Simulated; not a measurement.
System: antifluorite Li2Te. Method: r²SCAN+rVV10 (plane waves, PAW).

Settings: plane-wave cutoff 560 eV, 10×10×10 k mesh, Fermi–Dirac smearing 0.01 eV, scalar-relativistic PAW data made under PBE.

The cell is scaled about its equilibrium volume:

| V (Å³/atom) | P (GPa) | direct gap at Γ (eV) | smallest gap on the k mesh (eV) |
|---|---|---|---|
| 21.324 | 1.94 | 4.090 | 2.779 |
| 21.778 | 1.23 | 3.995 | 2.807 |
| 22.232 | 0.59 | 3.905 | 2.833 |
| 22.685 | 0.00 | 3.818 | 2.857 |
| 23.139 | -0.52 | 3.735 | 2.879 |
| 23.593 | -1.00 | 3.654 | 2.900 |
| 24.046 | -1.44 | 3.577 | 2.919 |

The fundamental gap (2.86 eV at the equilibrium volume, with added k points) lies elsewhere than Γ–Γ.

Spin–orbit coupling is not included; with these elements it can move the gap by several tenths of an eV or more.

The program is an electronic-structure code.
